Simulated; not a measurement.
# A short convergence ladder for CdI₂ (P-3m1, 3 atoms in the cell)

```yaml
crystal:
  lattice:
    - [2.13060, -3.69031, 0.00000]
    - [2.13060, 3.69031, 0.00000]
    - [0.00000, 0.00000, 6.89430]
  atoms:
    - { symbol: Cd, position: [0.00000, 0.00000, 0.00000] }
    - { symbol: I, position: [0.33333, 0.66667, 0.24900] }
    - { symbol: I, position: [0.66667, 0.33333, 0.75100] }
```

Base method: PBE (plane waves, PAW).

Base settings: basis.ecutwfc = 420 eV; kpoints.mp_grid.grid = 7 7 4; hamiltonian.xc = pbe; hamiltonian.pseudopotentials = {kind: paw} (the program's default PAW files); scf.occupations.method = fermi_dirac; scf.occupations.width = 0.01 eV.

Core times come from one kind of shared machine, to one figure; runs under 30 s give none. Differences as small as those below can be noise from other load, so they show no trend of cost with the cutoff.

**Zone-centre phonons against the cutoff**

In this ladder: scf.occupations.method = fixed; scf.occupations.width = default; phonons.method = dfpt; phonons.dielectric = true; phonons.rigid_motions = translations.

The mesh stays at the base's, so the ladder's end is converged at best in this setting alone.

Frequencies are those of the unrelaxed cell, without the LO-TO term of polar crystals.

Only quantities that move along the ladder and can be compared are tabulated.

ε∞ and Born charges come from denser meshes that the program picks itself.

| basis.ecutwfc | highest zone-centre frequency (cm⁻¹) | lowest optical frequency (cm⁻¹) | largest Born charge (mean of the diagonal) (e) | mean ε∞ | core time / last (rough) |
|---|---|---|---|---|---|
| 210 eV | 88.0 | 21.5 | 2.516 | 5.273 | 1 |
| 295 eV | 133.2 | 56.2 | 2.550 | 5.299 | 0.5 |
| 420 eV | 131.9 | 55.1 | 2.553 | 5.300 | 0.7 |
| 505 eV | 131.8 | 55.1 | 2.553 | 5.300 | 1 |

Coarsest basis.ecutwfc that holds the lowest optical frequency within 10 cm⁻¹ of the last step, with all finer ones: 295 eV; the step before is off by 34 cm⁻¹.

Coarsest basis.ecutwfc that holds the mean ε∞ within 0.01 of the last step, with all finer ones: 295 eV; the step before is off by 0.027.

Coarsest basis.ecutwfc that holds the largest Born charge (mean of the diagonal) within 0.02 e of the last step, with all finer ones: 295 eV; the step before is off by 0.037 e.

On the base run: the starting cell has typed, rounded lattice constants, without a prior relaxation at this level. Its lattice was rescaled by up to half a per cent.

Keys are those of the program.
